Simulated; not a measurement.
Starting geometry of a relaxation of a model of amorphous silicon oxynitride (Si$_{24}$O$_{36}$N$_{8}$), as a machine-learned potential (CHGNet) and a short ab initio anneal left it, thermal displacements included (the thermostat lags, so the frame can be far hotter than the set 300 K). It is a model cell: composition and starting density were chosen by hand, and all elements were melted together.

```yaml
crystal:
  lattice:
    - [9.85370, 0.00000, 0.00000]
    - [0.00000, 9.85370, 0.00000]
    - [0.00000, 0.00000, 9.85370]
  atoms:
    - { symbol: Si, position: [0.01450, 0.53421, 0.43878] }
    - { symbol: Si, position: [0.30038, 0.55069, 0.61402] }
    - { symbol: Si, position: [0.09416, 0.62458, 0.02044] }
    - { symbol: Si, position: [0.59433, 0.54931, 0.46710] }
    - { symbol: Si, position: [0.83643, 0.45764, 0.67794] }
    - { symbol: Si, position: [0.67067, 0.99496, 0.78424] }
    - { symbol: Si, position: [0.33581, 0.50135, 0.09383] }
    - { symbol: Si, position: [0.31267, 0.33756, 0.81759] }
    - { symbol: Si, position: [0.90833, 0.20155, 0.78512] }
    - { symbol: Si, position: [0.28184, 0.78204, 0.82838] }
    - { symbol: Si, position: [0.58085, 0.10718, 0.18842] }
    - { symbol: Si, position: [0.10347, 0.98872, 0.67620] }
    - { symbol: Si, position: [0.88611, 0.95456, 0.44250] }
    - { symbol: Si, position: [0.87098, 0.45241, 0.96432] }
    - { symbol: Si, position: [0.80415, 0.85649, 0.02365] }
    - { symbol: Si, position: [0.65770, 0.08215, 0.50098] }
    - { symbol: Si, position: [0.97505, 0.05617, 0.18884] }
    - { symbol: Si, position: [0.50268, 0.88514, 0.01540] }
    - { symbol: Si, position: [0.17864, 0.02956, 0.42882] }
    - { symbol: Si, position: [0.11566, 0.29501, 0.01577] }
    - { symbol: Si, position: [0.60799, 0.26709, 0.70457] }
    - { symbol: Si, position: [0.60829, 0.41611, 0.18654] }
    - { symbol: Si, position: [0.16778, 0.27877, 0.27936] }
    - { symbol: Si, position: [0.09918, 0.78809, 0.46433] }
    - { symbol: O, position: [0.68288, 0.42997, 0.71483] }
    - { symbol: O, position: [0.99752, 0.05048, 0.79586] }
    - { symbol: O, position: [0.92332, 0.31420, 0.67143] }
    - { symbol: O, position: [0.24507, 0.42364, 0.69832] }
    - { symbol: O, position: [0.59746, 0.24070, 0.54170] }
    - { symbol: O, position: [0.77559, 0.88305, 0.86468] }
    - { symbol: O, position: [0.56310, 0.26278, 0.13635] }
    - { symbol: O, position: [0.46066, 0.49075, 0.55111] }
    - { symbol: O, position: [0.62438, 0.42147, 0.35196] }
    - { symbol: O, position: [0.61678, 0.98744, 0.61790] }
    - { symbol: O, position: [0.21488, 0.61065, 0.12790] }
    - { symbol: O, position: [0.36848, 0.80846, 0.96848] }
    - { symbol: O, position: [0.95946, 0.93793, 0.05620] }
    - { symbol: O, position: [0.88577, 0.54287, 0.80619] }
    - { symbol: O, position: [0.24973, 0.13621, 0.32109] }
    - { symbol: O, position: [0.54084, 0.97021, 0.86691] }
    - { symbol: O, position: [0.92228, 0.28291, 0.93337] }
    - { symbol: O, position: [0.24285, 0.87549, 0.44087] }
    - { symbol: O, position: [0.46651, 0.27581, 0.78900] }
    - { symbol: O, position: [0.82388, 0.09270, 0.50677] }
    - { symbol: O, position: [0.25098, 0.91960, 0.75320] }
    - { symbol: O, position: [0.15279, 0.71968, 0.90571] }
    - { symbol: O, position: [0.89228, 0.54092, 0.54068] }
    - { symbol: O, position: [0.46651, 0.02361, 0.09736] }
    - { symbol: O, position: [0.17745, 0.09830, 0.57887] }
    - { symbol: O, position: [0.18981, 0.25189, 0.86892] }
    - { symbol: O, position: [0.34617, 0.66578, 0.73093] }
    - { symbol: O, position: [0.34005, 0.46551, 0.93269] }
    - { symbol: O, position: [0.74168, 0.43922, 0.07931] }
    - { symbol: O, position: [0.27422, 0.35116, 0.15093] }
    - { symbol: O, position: [0.48643, 0.53466, 0.16014] }
    - { symbol: O, position: [0.64038, 0.81516, 0.06359] }
    - { symbol: O, position: [0.90521, 0.69542, 0.02376] }
    - { symbol: O, position: [0.16091, 0.63176, 0.52839] }
    - { symbol: O, position: [0.99789, 0.69677, 0.35872] }
    - { symbol: O, position: [0.59807, 0.05322, 0.34212] }
    - { symbol: N, position: [0.04634, 0.45709, 0.00440] }
    - { symbol: N, position: [0.01296, 0.86846, 0.57585] }
    - { symbol: N, position: [0.02072, 0.99651, 0.34149] }
    - { symbol: N, position: [0.72975, 0.03827, 0.11834] }
    - { symbol: N, position: [0.06282, 0.20051, 0.14587] }
    - { symbol: N, position: [0.80867, 0.10338, 0.21457] }
    - { symbol: N, position: [0.09189, 0.39428, 0.37473] }
    - { symbol: N, position: [0.73707, 0.16638, 0.76678] }
```

Method: PBE, scalar-relativistic without spin-orbit coupling (plane waves to 420 eV, PAW). Sampling: the zone centre alone; Fermi-Dirac width 0.02 eV; no spin polarisation. The cell may change its volume, not its shape.

Bonds are counted up to Si-Si 2.60 Å, Si-O 2.10 Å, Si-N 2.04 Å, O-O 1.58 Å, O-N 1.64 Å, N-N 1.70 Å. Two cations that share two anions don't count as bonded, nor two that share one unless they lie closer than Si-Si 2.38 Å.

Question: What does the relaxation do?

Answer: The energy falls by 185 meV/atom in 26 steps, and the largest force component goes from 4.66 to 0.023 eV/Å. Self-consistency was reached. The volume changes by -0.9 %, to 947.7 Å³ (the energy change holds a step of up to some meV/atom where a fresh plane-wave basis is taken at the new cell). Stress components of up to 2.8 GPa stay. Mean coordination at one set of cut-offs (metal atoms count anions alone where O, N, F or Cl are present): Si 3.88 to 4.00, O 2.06 to 2.08, N 2.62 to 2.88. A later run seeded with moments lost them.

Question: How do the atoms move (Å, apart from the cell's own change and a common shift)?

Answer: 
```tsv
atom	dx	dy	dz
N66	0.31	-0.88	0.50
N64	0.13	-0.78	0.56
O32	-0.24	0.66	-0.66
N63	0.33	0.72	0.09
O29	-0.49	-0.54	0.26
O31	0.28	-0.46	0.54
O25	-0.10	-0.18	-0.73
O38	-0.62	-0.30	0.17
Si11	0.13	-0.60	0.28
O48	0.05	-0.54	0.38
O60	-0.26	-0.41	0.37
O34	0.17	-0.51	0.23
O39	0.35	0.45	0.10
Si13	0.26	0.47	-0.14
O55	-0.14	-0.52	-0.03
O56	0.08	-0.33	-0.39
O45	-0.44	-0.10	0.15
O26	0.00	0.27	-0.35
Si19	0.34	0.26	-0.13
O28	0.31	0.16	-0.27
N61	-0.34	0.18	0.20
O54	-0.34	0.13	-0.21
Si4	0.08	0.28	-0.30
O57	0.09	0.21	0.34
Si16	-0.19	-0.28	0.22
O46	-0.23	-0.27	-0.19
O42	0.02	0.09	-0.39
O30	0.24	0.31	0.07
Si2	0.19	0.31	-0.15
Si8	0.07	0.37	0.00
Si3	-0.30	0.17	0.12
O51	0.06	0.31	-0.18
N62	-0.05	0.23	-0.26
O50	0.03	0.33	0.09
O33	0.22	0.22	-0.13
O52	0.03	0.33	-0.06
Si22	-0.01	-0.32	0.02
Si20	-0.22	0.24	-0.04
O49	0.29	-0.10	0.01
O53	-0.17	-0.20	-0.09
O43	0.01	0.24	0.10
O37	0.15	0.21	-0.02
Si14	-0.17	-0.17	0.04
N68	-0.20	-0.02	0.15
O59	0.22	-0.05	-0.06
O44	-0.20	-0.04	0.12
Si1	0.22	0.07	-0.02
Si9	-0.19	-0.04	-0.07
O40	-0.07	0.13	0.14
Si24	0.15	0.03	-0.13
Si10	-0.15	-0.10	0.08
O47	0.17	0.06	0.09
Si18	0.08	-0.12	-0.11
Si15	0.12	0.05	0.12
O36	0.03	-0.17	-0.07
O35	-0.04	0.18	0.00
Si17	0.13	0.05	-0.06
Si7	-0.13	0.06	-0.02
O58	0.11	0.09	0.00
Si6	0.04	-0.04	0.12
Si23	-0.08	0.07	-0.07
Si5	-0.02	-0.03	-0.12
N65	-0.01	0.11	-0.04
O41	-0.04	-0.09	-0.05
Si21	-0.09	0.03	-0.03
N67	0.05	0.09	0.00
Si12	-0.01	0.01	-0.07
O27	0.01	0.01	-0.04
```
